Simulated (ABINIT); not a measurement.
**Several settings converged on Cd (P-3m1, 2 atoms in the cell)**

```xyz
2
Lattice="1.4855 -2.5730 0.0000 1.4855 2.5730 0.0000 0.0000 0.0000 5.6031" Properties=species:S:1:pos:R:3 pbc="T T T"
Cd     1.4855     0.8577     1.4508
Cd     1.4855    -0.8577     4.2024
```

Base method: PBE, PAW (JTH v2.0 PBE PAW) (plane waves; ABINIT).

Base settings: pseudos = [Cd.GGA_PBE-JTH.xml]; ecut = 40 Ry; pawecutdg = 80 Ry; occopt = 7; tsmear = 0.00367493 Ha; ngkpt = 6 6 3; nshiftk = 1; shiftk = 0 0 0; potentials = JTH v2.0 PBE PAW; nband = 17.

The count of work is k-points × plane waves × bands × iterations; it is no time. Core times come from one kind of shared machine, to one figure; runs under 30 s give none.

**The k-point mesh**

The second cell is the first with its lattice scaled by 0.98.

Only quantities that move along the ladder and can be compared are tabulated.

These are the values that this program gave, and no reference: the one-centre exchange-correlation terms come from a truncated expansion.

| ngkpt | free energy less the last step's (meV/atom) | energy of the compressed cell less the first (meV/atom) | pressure (GPa) | largest difference of a force vector from the last step's (eV/Å) | count of work / last | core time / last (rough) |
|---|---|---|---|---|---|---|
| 2 2 1 | 818.64 | 88.42 | 8.24 | 0.084 | 0.025 | – |
| 3 3 1 | 900.68 | 147.57 | 15.76 | 0.010 | 0.067 | – |
| 3 3 2 | 274.61 | 76.75 | 7.18 | 0.063 | 0.13 | – |
| 5 5 2 | 118.78 | 48.93 | 3.74 | 0.059 | 0.37 | 0.6 |
| 6 6 3 | 32.05 | 44.16 | 3.46 | 0.051 | 0.72 | 0.7 |
| 7 7 3 | 0.00 | 43.61 | 3.20 | 0.000 | 1.0 | 1 |

State of the pressure at the end of the ladder: still drifting one way, by 0.54 GPa over the last two steps, so the last step is no safe reference.

Coarsest ngkpt that holds the forces within 0.02 eV/Å: not settled: the last two steps still differ by 0.051 eV/Å, over half the tolerance, so the ladder does not show it.

Coarsest ngkpt that holds the free energy within 5 meV/atom: not settled: the last two steps still differ by 32 meV/atom, over half the tolerance, so the ladder does not show it.

**Shifted k-point meshes**

In this ladder: shiftk = 0.5 0.5 0.5.

Only quantities that move along the ladder and can be compared are tabulated.

These are the values that this program gave, and no reference: the one-centre exchange-correlation terms come from a truncated expansion.

| ngkpt | free energy less the last step's (meV/atom) | pressure (GPa) | largest difference of a force vector from the last step's (eV/Å) | count of work / last |
|---|---|---|---|---|
| 2 2 1 | -1060.26 | -1.79 | 0.126 | 0.016 |
| 3 3 2 | 18.08 | 3.02 | 0.054 | 0.058 |
| 5 5 2 | 15.07 | 3.08 | 0.023 | 0.17 |
| 9 9 4 | 0.00 | 3.19 | 0.000 | 1.0 |

Coarsest ngkpt that holds the forces within 0.02 eV/Å: not settled: the last two steps still differ by 0.023 eV/Å, over half the tolerance, so the ladder does not show it.

Coarsest ngkpt that holds the free energy within 5 meV/atom: not settled: the last two steps still differ by 15 meV/atom, over half the tolerance, so the ladder does not show it.

Coarsest ngkpt that holds the pressure within 1 GPa of the last step, with all finer ones: 3 3 2, at 0.058 of the last step's count of work; the step before is off by 5.0 GPa.

**The SCF threshold**

The mesh stays at the base's, so the ladder's end is converged at best in this setting alone.

Only quantities that move along the ladder and can be compared are tabulated.

These are the values that this program gave, and no reference: the one-centre exchange-correlation terms come from a truncated expansion.

| toldfe | free energy less the last step's (meV/atom) | pressure (GPa) | largest difference of a force vector from the last step's (eV/Å) | count of work / last | core time / last (rough) |
|---|---|---|---|---|---|
| 0.0037 Ha | 5.74 | 6.35 | 0.016 | 0.054 | – |
| 3.7e-05 Ha | 0.03 | 3.27 | 0.003 | 0.11 | 0.2 |
| 1e-09 Ha | 0.00 | 3.46 | 0.000 | 0.26 | 0.3 |
| 3.7e-14 Ha | 0.00 | 3.46 | 0.000 | 1.0 | 1 |

Coarsest toldfe that holds the pressure within 0.5 GPa of the last step, with all finer ones: 3.7e-05 Ha, at 0.11 of the last step's count of work and about 0.2 of the last step's time; the step before is off by 2.9 GPa.

Coarsest toldfe that holds the free energy within 0.5 meV/atom of the last step, with all finer ones: 3.7e-05 Ha, at 0.11 of the last step's count of work and about 0.2 of the last step's time; the step before is off by 5.7 meV/atom.

Coarsest toldfe that holds the forces within 0.01 eV/Å of the last step, with all finer ones: 3.7e-05 Ha, at 0.11 of the last step's count of work and about 0.2 of the last step's time; the step before is off by 0.016 eV/Å.

On the base run: the starting cell has typed, rounded lattice constants, without a prior relaxation at this level. Its lattice was rescaled by up to half a per cent. One atom was moved a little off its site on purpose. In the base run, with a pressure of about 3 GPa the cell is away from its equilibrium volume at this level. Without a gap this mesh is coarse (it stands for a supercell whose shortest vector is 17 Å).
